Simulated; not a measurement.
Take MoTe₂ in the 2H-MoS2 type structure (space group P6_3/mmc, No. 194; a = 3.497 Å, c = 13.697 Å; layered, stacked along the Cartesian z axis) as the base. Axes: x lies along a and z along c of the hexagonal cell.

Computed with plane-wave PAW DFT at the PBE-D3(BJ) level (unnamed code 420 eV), without spin-orbit coupling, earlier PAW set.

Before the change:

* **Valence-band top at Γ**: 0.00, -0.18, -1.00 eV
* **Pressure**: 0.00 GPa

Now apply this change: tensor shear ε_yz = −0.45 % (engineering shear γ = -0.0090), atoms relaxed at fixed cell.

Problem. How does this affect the valence-band top at Γ, largest internal atomic displacement and pressure?

Solution. The valence-band top at Γ (three highest levels, from the VBM) is still 0.00, -0.18, -1.00 eV; the largest internal atomic displacement amounts to 0.015 Å; the pressure (mean of the normal stresses, compression positive) remains 0.00 GPa.

Spin-orbit coupling, missing from the scalar runs, can matter with Te. The levels and masses belong to the bands next to the band gap. The cells carry an imposed strain or load. Whether these cells are dynamically stable was not tested. The program warned that a D3 coordination switch lies within reach, so dispersion energies are less smooth here.
